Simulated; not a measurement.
```yaml
crystal:
  lattice:
    - [0.00000, 2.38357, 2.38357]
    - [2.38357, 0.00000, 2.38357]
    - [2.38357, 2.38357, 0.00000]
  atoms:
    - { symbol: Ca, position: [0.00000, 0.00000, 0.00000] }
    - { symbol: O, position: [0.50000, 0.50000, 0.50000] }
```

What linear thermal expansion coefficient does quasi-harmonic approximation on PBEsol give at 750 K, and what isobaric heat capacity per mole of formula units and Grüneisen parameter?

α = 17.9 × 10⁻⁶ K⁻¹; C_P = 52.0 J/(mol K); γ = 1.73. The crystal is held in this phase throughout; melting and phase transitions are not modelled.

The PAW data sets were generated under PBE and serve the other functionals too.
